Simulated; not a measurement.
System: CsCl (Fm-3m, No. 225, 2 atoms in the cell; start mp-573697; a measured phase of this formula has another space group). Method: HSE06 (PAW).

Settings: plane-wave cutoff 500 eV, 6×6×6 k mesh, gaussian smearing 0.02 eV, scalar-relativistic PAW data made under PBE.

Cell (relaxed at this level):

```xyz
2
Lattice="0.0000 3.5201 3.5201 3.5201 0.0000 3.5201 3.5201 3.5201 0.0000" Properties=species:S:1:pos:R:3 pbc="T T T"
Cs     0.0000     0.0000     0.0000
Cl     3.5201     3.5201     3.5201
```

Question: What does this level give for the band gap?

Answer: 
- band gap: 6.13 eV (on the SCF k mesh)

Note: the relaxation could not lower the start's symmetry, so the cell can be a saddle point above a distorted one.

Spin–orbit coupling is not included.

Computed values are for the static lattice.

A start named mp-… is a Materials Project structure, which need not be a measured phase.
